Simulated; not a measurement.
**Generalised stacking-fault line: Zr (hcp), prismatic {10-10} plane, cut in the gap of 1.87 Å, slip along 1/3<11-20>**

Computed with PBE (plane waves to 420 eV, PAW).

One fault in a tilted periodic cell of 12 layers (16.788 Å high, held); atoms relax along the normal alone, which with the held height raises the peaks somewhat. Slip vector 3.231 Å long. k-points: Γ-centred 13×8×3 mesh; occupations: Fermi-Dirac, 0.10 eV; spin polarisation not allowed. No spin-orbit coupling.

```
fraction of slip | γ (mJ/m²)
    0.000 |  0
    0.083 | ##### 37
    0.167 | ############### 109
    0.250 | ######################## 179
    0.333 | ############################## 221
    0.417 | ############################## 222
    0.500 | ############################# 211
    0.583 | ############################## 222
    0.667 | ############################## 222
    0.750 | ######################## 179
    0.833 | ############### 109
    0.917 | ##### 37
```

The highest fault energy on the line is 222 mJ/m² at 0.58 of the slip, the first maximum (unstable fault energy) comes out as 222 mJ/m² at 0.42 and the inner minima (faults that can rest on this line) comes out as 211 mJ/m² at 0.50. The steepest rise (ideal shear stress of rigid slip, from neighbouring points) is 2.7 GPa. The pressure of the held cell at the peak comes out as -0.19 GPa.
